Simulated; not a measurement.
## How the smallest direct gap on the k points sampled of quartz-high SiO2 (high-temperature phase) moves with the method

No measured gap is used here.

```tsv
level (code)	value (eV)	cell (Å³/atom)
LDA	5.68	13.50
PBEsol	5.73	13.81
r²SCAN	6.49	13.65
HSE06	7.70	13.67
PBE0	?	13.67
G0W0@PBEsol	?	13.23
```

Q: Fill in the missing entries.

A: 
- PBE0, value (eV): 8.47
- G0W0@PBEsol, value (eV): 9.01 ± 0.008

Computed values are for a static lattice.  The ± on the G0W0 value joins the spread of its basis extrapolation with the last step in k mesh; it doesn't cover the method's own error. LDA, PBEsol, r²SCAN, HSE06, PBE0, G0W0@PBEsol: symmetry holds this phase in the static calculation, where it need not be a minimum. Values are at the level's own relaxed cell; G0W0@PBEsol at the measured cell. Cutoffs and k meshes differ between the levels. The program's density-functional and Hartree–Fock values are scalar-relativistic unless marked +SOC, with PAW data made under PBE.
